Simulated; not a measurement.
**Quick settings and what they miss: Mg (P-1, 2 atoms in the cell)**

Self-consistent single point.

```
Mg
1.0
    3.17202     0.00000     0.00000
   -1.58601     2.74705     0.00000
    0.00000     0.00000     5.14120
Mg
2
Direct
  0.34013   0.67137   0.24861
  0.65987   0.32863   0.75139
```

Method: PBEsol, harder PAW files (source: dft) made with PBE (plane waves).

Base settings: basis.ecutwfc = 620 eV; kpoints.mp_grid.grid = 8 8 5; hamiltonian.xc = pbesol; hamiltonian.pseudopotentials = {kind: paw, source: dft}; scf.occupations.method = methfessel_paxton; scf.occupations.width = 0.1 eV.

Tight run (finer mesh or higher cutoff; not a proven limit): basis.ecutwfc: 620 eV → 870 eV; kpoints.mp_grid.grid: 8 8 5 → 11 11 7; scf.convergence.dr2_threshold: default (1e-07 eV) → 1e-09 eV. It gave Fermi level (on the code's own zero) 5.71 eV; pressure 0.20 GPa; largest force (vector length) 0.049 eV/Å.

Quick runs, as changes from the base:
- A: the base itself
- B: basis.ecutwfc: 620 eV → 435 eV; kpoints.mp_grid.grid: 8 8 5 → 4 4 4; hamiltonian.xc: pbesol → lda; kpoints.mp_grid.shift: default → 0.5 0.5 0.5 [LDA (PW92)]
- C: basis.ecutwfc: 620 eV → 495 eV; kpoints.mp_grid.grid: 8 8 5 → 6 6 6; scf.occupations.method: methfessel_paxton → fermi_dirac; scf.occupations.width: 0.1 eV → 0.272 eV
- D: basis.ecutwfc: 620 eV → 370 eV; kpoints.mp_grid.grid: 8 8 5 → 6 6 6; scf.occupations.width: 0.1 eV → 0.136 eV; kpoints.mp_grid.shift: default → 0.5 0.5 0.5
- E: basis.ecutwfc: 620 eV → 310 eV; kpoints.mp_grid.grid: 8 8 5 → 4 4 4; kpoints.mp_grid.shift: default → 0.5 0.5 0.5
- F: basis.ecutwfc: 620 eV → 310 eV; kpoints.mp_grid.grid: 8 8 5 → 8 8 8; kpoints.mp_grid.shift: default → 0.5 0.5 0.5; scf.convergence.dr2_threshold: default (1e-07 eV) → 0.001 eV

Energies are extrapolated to zero smearing width, which holds to low order in the width alone.

Dashes: energy of B, another energy zero.

† marks runs with another functional, U, potentials or spin treatment: their distance from the tight run is not a convergence error alone.

The count of work is k-points × plane waves × bands × iterations; it is no time. 

Pressures in the table are the program's without its Pulay estimate, at a fixed set of plane waves; the tight run's value above holds the estimate.

The starting cell comes from a database of computed structures (which also holds hypothetical and non-ambient phases and stackings), without a prior relaxation at this level. Its atoms were displaced at random from the sites of space group no. 194.

| run | energy less tight (meV/atom) | pressure less tight (GPa) | largest miss in a force vector (eV/Å) | count of work / tight |
|---|---|---|---|---|
| A | -8.1 | 0.04 | 0.001 | 0.20 |
| B† | – | -10.08 | 0.016 | 0.024 |
| C | 42.9 | -1.11 | 0.003 | 0.089 |
| D | 805.8 | -40.16 | 0.008 | 0.059 |
| E | 4292.9 | -174.17 | 0.045 | 0.014 |
| F | 4304.9 | -174.24 | 0.043 | 0.079 |

Among the runs at the tight run's level, the energy misses run from 8.1 to 4304.9 meV/atom.

Keys are those of the program.
